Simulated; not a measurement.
Start of a relaxation of Ga(P,As) alloy cell Ga8As3P5 (zinc blende start), prepared with a machine-learned potential:

```xyz
16
Lattice="-0.0008 5.5932 5.5932 5.5925 0.0000 5.5925 5.5925 5.5925 0.0000" Properties=species:S:1:pos:R:3 pbc="T T T"
Ga    -0.0474     0.0474     0.0537
Ga     2.7933     2.7992     0.0030
Ga     2.7425     0.0474     2.8436
Ga     5.5451     2.8500     2.8436
Ga     0.0016     2.6957     2.7946
Ga     2.8968     5.5908     2.7946
Ga     2.8456     2.7469     5.5431
Ga     5.5941     5.5908     5.4919
P      1.4030     1.4001     1.3932
P      4.1923     4.1894     1.3932
P      4.1957     1.3968     4.1930
P      6.9955     4.1894     4.1964
As     1.3939     4.1986     4.1948
P      4.1886     6.9963     4.2001
As     4.1939     4.1986     6.9948
As     6.9863     6.9910     6.9948
```

Level of theory: PBE (plane waves to 420 eV, PAW). No spin–orbit coupling. Its k-point mesh 4×4×4, Fermi–Dirac width 0.01 eV.

Held fixed: nothing of the cell; free forces relaxed under 0.03 eV/Å.

Task: What does it relax into, and how much energy is released?

Result: The energy falls by 0.076 eV, and the end has space group R3m, which the start had and the run cannot lower.

```xyz
16
Lattice="-0.0006 5.5936 5.5936 5.5930 0.0000 5.5930 5.5930 5.5930 0.0000" Properties=species:S:1:pos:R:3 pbc="T T T"
Ga    -0.0258     0.0258     0.0304
Ga     2.7932     2.7998     0.0033
Ga     2.7661     0.0258     2.8223
Ga     5.5671     2.8269     2.8223
Ga     0.0010     2.7403     2.7955
Ga     2.8526     5.5920     2.7955
Ga     2.8258     2.7672     5.5637
Ga     5.5939     5.5920     5.5368
P      1.3974     1.3980     1.3991
P      4.1950     4.1955     1.3991
P      4.1959     1.3971     4.1936
P      6.9904     4.1955     4.1945
As     1.3962     4.1967     4.1948
P      4.1938     6.9921     4.1956
As     4.1946     4.1967     6.9932
As     6.9892     6.9913     6.9932
```
